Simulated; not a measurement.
Base system: Ge2Sb2Te5 in the Kooi stacking (Te-Sb-Te-Ge-Te-Ge-Te-Sb-Te blocks; space group P-3m1, No. 164; a = 4.2236 Å, c = 16.8718 Å).

Calculations: PBEsol (PAW, spin-orbit coupling left out), earlier PAW set.

For the base:

- Band gap = 0.14 eV
- Valence-band top at Γ = 0.00, -0.85, -1.13 eV

Now apply this change: an isotropic linear strain of +1.42 %, atoms relaxed at fixed cell.

Q: Estimate the effect on the band gap.

A: The band gap increases by 0.19 eV, from 0.14 eV to 0.33 eV.

Q: Estimate the effect on the valence-band top at Γ.

A: The valence-band top at Γ (three highest levels, from the VBM) goes from 0.00, -0.85, -1.13 eV to 0.00, -0.68, -0.99 eV.

Q: How does this affect the largest internal atomic displacement?

A: The largest internal atomic displacement comes out as 0.119 Å.

With Sb and Te present, leaving out spin-orbit coupling can change the band edges. Stability against distortions was not tested. A zero or small gap of Ge2Sb2Te5 can be the functional's error rather than a property of the material.
